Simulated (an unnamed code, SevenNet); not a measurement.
## How the lattice parameter c of CsGeI₃ (R3m, No. 160, 5 atoms in the cell; start COD 4123710) moves with the method

No measured value is used here.

| level (code) | value (Å) |
|---|---|
| SevenNet-0 | 10.702 |
| LDA (unnamed code) | 10.087 |
| PBE (unnamed code) | 10.963 |
| PBE-D3(BJ) (unnamed code) | ? |
| r²SCAN (unnamed code) | 10.841 |

Question: What belongs in the gaps?

Answer: 
- PBE-D3(BJ) (unnamed code), value (Å): 10.476

SevenNet-0, PBE, PBE-D3(BJ): the relaxation could not lower the start's symmetry, so the cell can be a saddle point above a distorted one. Cutoffs differ between the levels. The unnamed code's density-functional and Hartree–Fock values are scalar-relativistic unless marked +SOC, with PAW data made under PBE.

Machine-learned potentials (SevenNet-0) are trained on DFT data: a solid inside that data is no test of them.
